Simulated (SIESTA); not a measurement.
## Worked example: self-consistent single point of ZrO₂ (I4mm, 3 atoms in the cell) in SIESTA

Level of theory: GGA PBE, numerical atomic orbitals TZP, PseudoDojo PBE standard norm-conserving potentials (rewritten from UPF to PSML) in SIESTA.

The input file:

```
# files in the folder: Zr.psml O.psml (PseudoDojo PBE standard)
SystemName  ZrO2
SystemLabel ZrO2

NumberOfAtoms                3
NumberOfSpecies              2
%block ChemicalSpeciesLabel
  1 40 Zr
  2 8 O
%endblock ChemicalSpeciesLabel
LatticeConstant              1.0 Ang
%block LatticeVectors
     0.000000000    2.557725000    2.557725000
     2.557725000    0.000000000    2.557725000
     2.557725000    2.557725000    0.000000000
%endblock LatticeVectors
AtomicCoordinatesFormat      Ang
%block AtomicCoordinatesAndAtomicSpecies
    -0.000000000   -0.000000000    0.049998408  1
     1.278862500    1.278862500    1.278862500  2
     3.836587500    3.836587500    3.836587500  2
%endblock AtomicCoordinatesAndAtomicSpecies

XC.functional                GGA
XC.authors                   PBE
PAO.BasisSize                TZP
PAO.EnergyShift              0.005 Ry
MeshCutoff                   300 Ry
%block kgrid.MonkhorstPack
    4   0   0  0.0
    0   4   0  0.0
    0   0   4  0.0
%endblock kgrid.MonkhorstPack
OccupationFunction           FD
ElectronicTemperature        0.01 eV

MaxSCFIterations             150
SCF.Mixer.Method             Pulay
SCF.Mixer.Weight             0.25
SCF.Mixer.History            6
SCF.DM.Tolerance             1.0E-05
Diag.ParallelOverK           true
WriteForces                  true
```

Log, with long lists cut:

```
reinit: Reading from file input.fdf

reinit: System Name: ZrO2
reinit: System Label: ZrO2

coor:   Atomic-coordinates input format  =     Cartesian coordinates
coor:                                          (in Angstroms)

siesta: Atomic coordinates (Bohr) and species
siesta:     -0.00000  -0.00000   0.09448  1        1
siesta:      2.41670   2.41670   2.41670  2        2
siesta:      7.25010   7.25010   7.25010  2        3

siesta: System type = bulk

initatomlists: Number of atoms, orbitals, and projectors:      3    59    44

siesta: ******************** Simulation parameters ****************************
redata: Spin configuration                          = none
redata: Time-Reversal Symmetry                      = T
redata: Number of Atomic Species                    =        2
redata: Mesh Cutoff                                 =   300.0000 Ry
redata: Net charge of the system                    =     0.0000 |e|
redata: Min. number of SCF Iter                     =        0
redata: Max. number of SCF Iter                     =      150
redata: SCF convergence failure will abort job
redata: SCF mix quantity                            = Hamiltonian
redata: Mix DM or H after convergence               =   F
redata: Recompute H after scf cycle                 =   F
redata: Mix DM in first SCF step                    =   T
redata: No kicks to SCF
redata: DM Mixing Weight for Kicks                  =     0.5000
redata: Require Harris convergence for SCF          =   F
redata: Harris energy tolerance for SCF             =     0.000100 eV
redata: Require DM convergence for SCF              =   T
redata: DM tolerance for SCF                        =     0.000010
redata: Require EDM convergence for SCF             =   F
redata: EDM tolerance for SCF                       =     0.001000 eV
redata: Require H convergence for SCF               =   T
redata: Hamiltonian tolerance for SCF               =     0.001000 eV
redata: Require (free) Energy convergence for SCF   =   F
redata: (free) Energy tolerance for SCF             =     0.000100 eV
redata: Using DFT-D3 dispersion                     =   F
redata: Using Saved Data (generic)                  =   F
redata: Method of Calculation                       = Diagonalization
redata: Electronic Temperature                      =   116.0452 K
redata: Number of TDED substeps                     =        3
redata: Dynamics option                             = Single-point calculation
redata: Save all siesta data in one NC              =   F
redata: ***********************************************************************

%block SCF.Mixers
  Pulay
%endblock SCF.Mixers

%block SCF.Mixer.Pulay
  # Mixing method
  method pulay
  variant stable

  # Mixing options
  weight 0.2500
  weight.linear 0.2500
  history 6
%endblock SCF.Mixer.Pulay

DM_history_depth set to one: no extrapolation allowed by default for geometry relaxation
Size of DM history Fstack: 1
Total number of electrons:    24.000000
Total ionic charge:    24.000000

* ProcessorY, Blocksize:    1  60

* Orbital distribution balance (max,min):    59    59

k-point displ. along   1 input, could be:     0.00    0.50
k-point displ. along   2 input, could be:     0.00    0.50
k-point displ. along   3 input, could be:     0.00    0.50
 Kpoints in:           48 . Kpoints trimmed:           44

siesta: k-grid: Number of k-points = 44
siesta: k-points from Monkhorst-Pack grid
siesta: k-cutoff (effective) =     7.234 Ang
siesta: k-point supercell and displacements
siesta: k-grid:     4     0     0      0.000
siesta: k-grid:     0     4     0      0.000
siesta: k-grid:     0     0     4      0.000

diag: Algorithm                                     = D&C
diag: Parallel over k                               =   F
diag: Use parallel 2D distribution                  =   F
diag: Parallel block-size                           = 60
diag: Parallel distribution                         =     1 x     1
diag: Used triangular part                          = Lower
diag: Absolute tolerance                            =  0.100E-15
diag: Orthogonalization factor                      =  0.100E-05
diag: Memory factor                                 =  1.0000

superc: Internal auxiliary supercell:     7 x     7 x     7  =     343
superc: Number of atoms, orbitals, and projectors:   1029  20237  15092

                        Single-point calculation

superc: Internal auxiliary supercell:     7 x     7 x     7  =     343
superc: Number of atoms, orbitals, and projectors:   1029  20237  15092

outcell: Unit cell vectors (Ang):
        0.000000    2.557725    2.557725
        2.557725    0.000000    2.557725
        2.557725    2.557725    0.000000

outcell: Cell vector modules (Ang)   :    3.617169    3.617169    3.617169
outcell: Cell angles (23,13,12) (deg):     60.0000     60.0000     60.0000
outcell: Cell volume (Ang**3)        :     33.4651
new_DM -- step:     1
Initializing Density Matrix...

Attempting to read DM from file... Failed...
DM filled with atomic data:

InitMesh: MESH = 32 x 32 x 32 = 32768
InitMesh: Mesh cutoff (required, used) =   300.000   324.456 Ry

stepf: Fermi-Dirac step function

        iscf     Eharris(eV)        E_KS(eV)     FreeEng(eV)     dDmax    Ef(eV) dHmax(eV)
   scf:    1    -2256.483505    -2275.574936    -2275.574936  1.715344 -6.804216 10.142951
   scf:    2    -2285.542310    -2281.760762    -2281.760762  0.418379 -4.406014  2.592547
   scf:    3    -2282.335192    -2282.276923    -2282.276923  0.215795 -5.269630  0.462533
   scf:    4    -2282.255875    -2282.280909    -2282.280909  0.025825 -5.308318  0.408091
   scf:    5    -2282.243501    -2282.280097    -2282.280097  0.079140 -5.619972  0.402134
   scf:    6    -2282.297735    -2282.293561    -2282.293561  0.036011 -5.450955  0.005504
   scf:    7    -2282.293563    -2282.293562    -2282.293562  0.000544 -5.454235  0.003524
   scf:    8    -2282.293564    -2282.293563    -2282.293563  0.000101 -5.453877  0.002065
   scf:    9    -2282.293563    -2282.293563    -2282.293563  0.000171 -5.452978  0.000322
   scf:   10    -2282.293563    -2282.293563    -2282.293563  0.000029 -5.453121  0.000004
   scf:   11    -2282.293563    -2282.293563    -2282.293563  0.000002 -5.453117  0.000006

SCF Convergence by DM+H criterion
max |DM_out - DM_in|         :     0.0000015972
max |H_out - H_in|      (eV) :     0.0000061084
SCF cycle converged after 11 iterations

Using DM_out to compute the final energy and forces

siesta: E_KS(eV) =            -2282.2936

siesta: E_KS - E_eggbox =     -2282.2936

siesta: Atomic forces (eV/Ang):
     1   -0.000102   -0.000102   -0.254588
     2    0.000466    0.000466    0.122790
     3   -0.000362   -0.000362    0.121963
   Tot    0.000002    0.000002   -0.009835
   Max    0.254588
   Res    0.102615    sqrt( Sum f_i^2 / 3N )
   Max    0.254588    constrained

Stress tensor Voigt[x,y,z,yz,xz,xy] (kbar):      -25.36      -25.36      -24.74       -0.11       -0.11       -0.11
(Free)E + p*V (eV/cell)    -2281.7682
Target enthalpy (eV/cell)    -2282.2936

siesta: Program's energy decomposition (eV):
siesta: Ebs     =      -530.420643
siesta: Eions   =      3432.798715
siesta: Ena     =       644.818236
siesta: Ekin    =       996.905945
siesta: Enl     =         3.081915
siesta: Eso     =         0.000000
siesta: Edftu   =         0.000000
siesta: DEna    =         6.050089
siesta: DUscf   =         1.800190
siesta: DUext   =         0.000000
siesta: Ex      =      -467.881413
siesta: Ec      =       -34.269812
siesta: Exc     =      -502.151224
siesta: Eharris =     -2282.293563
siesta: Etot    =     -2282.293563
siesta: FreeEng =     -2282.293563

siesta: Atomic forces (eV/Ang):
siesta:      1   -0.000102   -0.000102   -0.254588
siesta:      2    0.000466    0.000466    0.122790
siesta:      3   -0.000362   -0.000362    0.121963
siesta: ----------------------------------------
siesta:    Tot    0.000002    0.000002   -0.009835

siesta: Stress tensor (static) (eV/Ang**3):
siesta:    -0.015830   -0.000067   -0.000066
siesta:    -0.000067   -0.015830   -0.000066
siesta:    -0.000066   -0.000066   -0.015441

siesta: Cell volume =         33.465055 Ang**3

siesta: Pressure (static):
siesta:                Solid            Molecule  Units
siesta:           0.00017100          0.00010291  Ry/Bohr**3
siesta:           0.01570004          0.00944911  eV/Ang**3
siesta:          25.15424090         15.13914119  kBar
```

The run converged in 11 iterations.

The starting cell has typed, rounded lattice constants, without a prior relaxation at this level. Its lattice was rescaled by up to half a per cent. One atom was moved a little off its site on purpose. Values carry the incompleteness of an atom-centred basis.
